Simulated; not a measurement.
Consider KNbO3 in the cubic perovskite structure (space group Pm-3m, No. 221; a = 4.0264 Å). Axes: x, y, z lie along the cube axes.

Calculations: DFT with PBE, PAW potentials and a 420 eV plane-wave cutoff, no SOC.

Strains are applied to the cell and any free atomic positions relax.

One change was made to it. Results:

```csv
quantity,base,after
energy relative to the base (free energy F),0 meV/atom,+23 meV/atom
shortest interatomic distance,2.013 Å,1.940 Å
"pressure (mean of the normal stresses, compression positive)",0.00 GPa,7.53 GPa
```

Q: What was done to the base?
A) uniaxial strain ε_zz = −0.45 %
B) uniaxial strain ε_xx = −3.62 %
C) isotropic strain +1.32 %

A: B, uniaxial strain ε_xx = −3.62 %. For comparison, the energy relative to the base in the other runs: isotropic strain +1.32 % gives +11 meV/atom; uniaxial strain ε_zz = −0.45 % gives +0.3 meV/atom.

No phonon test of stability was made. Many cubic perovskites are stable only at high temperature; tilts and polar distortions were not tested. This is not the structure that KNbO3 has at room temperature and ambient pressure.
